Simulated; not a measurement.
A run: MoSe2 with a change (x(S) = 0.25, 12 atoms, Pmm2); r2SCAN+rVV10, scalar-relativistic without spin-orbit coupling, earlier PAW set.

Input:

Input:
```yaml
crystal:
  lattice:
    - [3.2708001793, 0, 0]
    - [0, 12.9591162605, 0]
    - [0, 0, 5.664257281]
  atoms:
    - { symbol: Mo, position: [0.5, 0, 0.1668443019] }
    - { symbol: Mo, position: [0, 0, 0.6662395199] }
    - { symbol: Mo, position: [0, 0.5, 0.3270324713] }
    - { symbol: Mo, position: [0.5, 0.5, 0.8400266564] }
    - { symbol: S, position: [0.5, 0.3815398561, 0.1672514597] }
    - { symbol: Se, position: [0, 0.3720709423, 0.6662636987] }
    - { symbol: Se, position: [0, 0.8710897696, 0.3328567922] }
    - { symbol: Se, position: [0.5, 0.8713679756, 0.8335565747] }
    - { symbol: Se, position: [0, 0.1289102304, 0.3328567922] }
    - { symbol: Se, position: [0.5, 0.1286320244, 0.8335565747] }
    - { symbol: S, position: [0.5, 0.6184601439, 0.1672514597] }
    - { symbol: Se, position: [0, 0.6279290577, 0.6662636987] }
basis: { ecutwfc: 500, ecutrho_ratio: 4, xc_grid: 4, fft_grid_basis: typed }
kpoints: { mp_grid: { grid: [10, 3, 6] } }
hamiltonian:
  xc: r2scan
  dispersion: rvv10
  pseudopotentials: { paw: { folder: ./paw }, kind: paw }
scf: { occupations: { method: fermi_dirac, width: 0.05 }, convergence: { dr2_threshold: 0.0000000012 } }
output: { forces: true, stress: true }
checkpoint: { write: state.ck, write_every: 1000 }
```

Output (explanatory and most iteration lines left out):

```
Pseudopotential: Mo, paw, valence charge 14
Pseudopotential: S, paw, valence charge 6
Pseudopotential: Se, paw, valence charge 16
Crystal: 12 atoms, lattice volume = 240.089 Å³
Basis set: ecut = 500 eV, 6061 PW (Γ), exchange–correlation on 96×384×180 points (64 copies of the dense FFT grid, shifted against one another)
Bands: 94, of which v1, the nominal top of the filled ones, is band 82 counted from 1 (81 counted from 0)
Symmetry: 4 space group operations
Space group: Pmm2 (ITA 25), of the structure as read, at distance tolerance 6.2e-5 Å
k-points: 48 of 180 (time reversal used)
Functional: x = r2scan, c = r2scan + rvv10(b = 11.95, C = 0.0093); τ floored in thin density (d = 2e-4 eV/Å³)
SCF iter   1: F=—  HF=-54547.736798 eV  |F-HF|=—  |Δ(HF+E_count)|=         —  Δρ=4.80e-2  dr2=8.73e0  dr2_τ=2.34e-1  ethr=3.10e-3  ⟨swp⟩=6.3  Hψ=16290  notcnv=0
SCF iter   2: F=—  HF=-54546.380120 eV  |F-HF|=—  |Δ(HF+E_count)|=    1.36e0  Δρ=2.56e-2  dr2=3.13e0  dr2_τ=1.09e-1  ethr=3.10e-3  ⟨swp⟩=2.5  Hψ=7398  notcnv=0  defer=102
SCF 1 converged in 16 iterations: F = -54545.896196 eV  dr2 = 4.00e-10
SCF converged after 16 iterations
Free energy (F): -54545.896196 eV
Internal energy: -54545.896192 eV  (E = F + TS)
E sigma→0 (E₀):  -54545.896194 eV
Entropy (-TS):   -0.000005 eV (-0.000 meV/atom)
Fermi energy:    11.714528 eV
--- Forces (eV/Å), atoms counted from 1 ---
  atom   1  Mo     0.00000000    -0.00000000     0.00104122
  atom   2  Mo     0.00000000    -0.00000000     0.00134064
  atom   3  Mo    -0.00000000    -0.00000000     0.00133097
  atom   4  Mo    -0.00000000     0.00000000    -0.00041028
  atom   5  S     -0.00000000     0.00227241     0.00045146
  atom   6  Se    -0.00000000     0.00098042    -0.00046411
  atom   7  Se     0.00000000     0.00016202    -0.00043044
  atom   8  Se     0.00000000     0.00126512    -0.00120012
  atom   9  Se     0.00000000    -0.00016202    -0.00043044
  atom  10  Se     0.00000000    -0.00126512    -0.00120012
  atom  11  S     -0.00000000    -0.00227241     0.00045146
  atom  12  Se    -0.00000000    -0.00098042    -0.00046411
--- Stress (GPa, compression-positive) ---
        0.003017       0.000000      -0.000000
        0.000000      -0.012176      -0.000000
       -0.000000      -0.000000      -0.015327
  P = ⅓ Tr σ = -0.0082 GPa (-0.082 kbar)
```

These are small ordered cells, not random alloys; other orderings at the same x differ. Whether these cells are dynamically stable was not tested. The cell was made from MoSe2 by this change: x(S) = 0.25, 12 atoms, Pmm2.
